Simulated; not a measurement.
Step 1 of the relaxation of Bi on the N site in zinc-blende AlN, charge +1: positions (Å) and forces (eV/Å). Method: PBE, PAW (plane waves to 420 eV). 2×2×2 shifted k-points, spin-polarised from a moment of 1 μB. The relaxation began from the geometry relaxed at the charge before, with small random moves. Other starts of this defect can end lower.

```
64
Lattice="8.8062 0.0000 0.0000 0.0000 0.0000 -8.8062 0.0000 8.8062 0.0000" Properties=species:S:1:pos:R:3:forces:R:3 pbc="T T T"
Al    -0.0146    -0.0314    -0.0264    0.1455    0.2160    0.2643
Al    -0.2733     1.9159    -2.4488   -0.5356   -0.2605   -1.2581
Al     2.4710     1.9558     0.2857    1.3170   -1.6280    0.4224
Al     2.1897     0.0251    -2.1918    0.5822   -0.7658   -0.1964
Bi     1.1174     3.2768    -1.0866    0.0531    0.5276   -1.0317
N      1.1268     0.9951    -3.3863   -0.6130    0.7837   -0.1208
N      3.4047     1.0320    -1.1225   -0.5240    0.0733    0.5845
N      3.3718     3.3231    -3.3915    0.0266   -0.4794   -0.1075
Al    -0.2690     4.6535     0.2467   -0.6043    1.2521    1.1283
Al    -0.0079     6.5737    -2.1986    0.2284    0.5718   -0.4536
Al     2.1940     6.5893    -0.0359    0.3747    0.4211    0.5995
Al     2.5126     4.6809    -2.4946   -0.1559    0.8606   -0.2122
N      1.1044     7.7046    -1.1027   -0.1938   -0.2987   -0.2280
N      1.1341     5.5927    -3.4232   -0.7449   -0.7006    0.8558
N      3.4275     5.5892    -1.1294   -0.8678   -0.1046    0.2336
N      3.3161     7.7035    -3.3185   -0.2457    0.1549    0.1864
Al    -0.0101    -0.0543    -4.4631   -0.1553   -0.0386    0.2672
Al    -0.0110     2.1740    -6.5840    0.3752    0.2646   -0.1584
Al     2.1995     2.2170    -4.4451    0.0995   -0.3768    0.1909
Al     2.2214    -0.0542    -6.5563    0.2549   -0.1661   -0.0841
N      1.0967     3.2979    -5.5117   -0.0581    0.0506   -0.2251
N      1.1305     1.0021    -7.6379   -0.8277    0.3188   -0.1251
N      3.3152     1.0874    -5.5106    0.0039    0.1625    0.0468
N      3.4062     3.2648    -7.6262   -0.1984    0.9138   -0.1251
Al    -0.0326     4.3891    -4.4225    0.5788    0.2364   -0.0976
Al    -0.0194     6.6539    -6.5548   -0.0719   -0.0175    0.0403
Al     2.2110     6.6583    -4.4606    0.6132    0.0863   -0.1807
Al     2.2162     4.4001    -6.6384    0.0818   -0.1646    0.9461
N      1.1042     7.7011    -5.5076   -0.1915    0.1652   -0.1501
N      1.1146     5.5841    -7.5866   -0.3625   -0.1873   -1.2008
N      3.3190     5.5130    -5.5152   -0.1262   -0.1856   -0.0655
N      3.3165     7.6974    -7.6947   -0.2292   -0.0673   -0.3795
Al     4.4522    -0.0532     0.0129   -0.0773    0.0723   -0.0086
Al     4.3842     2.2282    -2.2038    0.7610   -0.4193   -0.2070
Al     6.6189     2.1708     0.0012   -0.5357    0.5117   -0.1252
Al     6.5491    -0.0531    -2.2269   -0.3034   -0.1220   -0.3139
N      5.5036     3.3024    -1.1010   -0.0025   -0.1018    0.0718
N      5.5034     1.0909    -3.3198   -0.2155    0.2443   -0.0101
N      7.5981     1.0093    -1.1437    0.4300   -0.1228    0.8662
N      7.6192     3.3172    -3.3771    0.0500   -0.4529    0.0840
Al     4.3906     4.4112    -0.0363    0.7346   -0.2786    0.6925
Al     4.4511     6.6588    -2.2226    0.3271    0.4179   -0.3279
Al     6.5560     6.6553     0.0088   -0.2202   -0.0759    0.2101
Al     6.5705     4.4173    -2.1931    0.0162   -0.3577   -0.3055
N      5.5048     7.7092    -1.1043    0.0383   -0.1395   -0.0058
N      5.5028     5.5157    -3.3177   -0.0388   -0.0856    0.0147
N      7.6115     5.5642    -1.1041    0.2925    0.1616    0.1398
N      7.6897     7.6990    -3.3158    0.2514   -0.1605    0.0458
Al     4.4065    -0.0097    -4.4097    0.0590    0.0128    0.0121
Al     4.4614     2.1861    -6.5568    0.1016   -0.3885    0.0362
Al     6.5485     2.1862    -4.4668    0.1904   -0.1004    0.5370
Al     6.5984    -0.0005    -6.6053   -0.1787   -0.3207    0.0815
N      5.5068     3.2996    -5.5055   -0.0494   -0.0234   -0.0791
N      5.5127     1.0860    -7.6999    0.0598    0.0825    0.0096
N      7.6879     1.0878    -5.5158    0.1365   -0.0629    0.1582
N      7.6396     3.3215    -7.6134    0.0553   -0.7113   -0.3822
Al     4.4592     4.4168    -4.4666   -0.0745    0.3535   -0.0183
Al     4.4024     6.6071    -6.6077    0.1431    0.0211    0.0645
Al     6.5980     6.6035    -4.4107   -0.0710    0.1572   -0.1014
Al     6.5503     4.4146    -6.5520   -0.0273    0.3704   -0.2203
N      5.5007     7.6998    -5.5107    0.1288    0.0785   -0.0096
N      5.4958     5.5116    -7.6964    0.0298   -0.1396   -0.2238
N      7.6938     5.5097    -5.5062   -0.0940    0.0653   -0.0099
N      7.6961     7.7117    -7.7016    0.0539   -0.1038   -0.0412
```

The cell's energy here lies 0.57 eV above the relaxed end, reached after 10 steps.
